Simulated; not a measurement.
The complex Mg on the Ga site + 1 H in wurtzite GaN (the Ga site; H started antibonding at the dopant and relaxed to a N–H bond of 1.03 Å, 1.85 Å from Mg) and its isolated parts, with the Fermi level 0.90 eV above the valence-band maximum, each in its stable bound charge state.

Method: PBE, PAW (plane waves to 420 eV). Set-up: 96-site cell; 2×2×2 shifted k-points; host gap 1.71 eV; charged states image-corrected; finite-size errors of tenths of an eV; flagged in the runs: for some of the defects a host whose relaxation on this sampling wasn't shown to rest, a strain field that reaches the edge of the cell, a doubtful potential alignment (the H interstitial).

```tsv
defect	charge	E_f, elements as references (eV)
Mg on the Ga site	−1	0.24
H interstitial started at a bond centre	+1	0.87
```

Is the complex bound, by how much, and in which charge state?

The complex has charge 0 and E_f = 0.41 eV: 0.24 + 0.87 − (0.41) = 0.70 eV, bound.
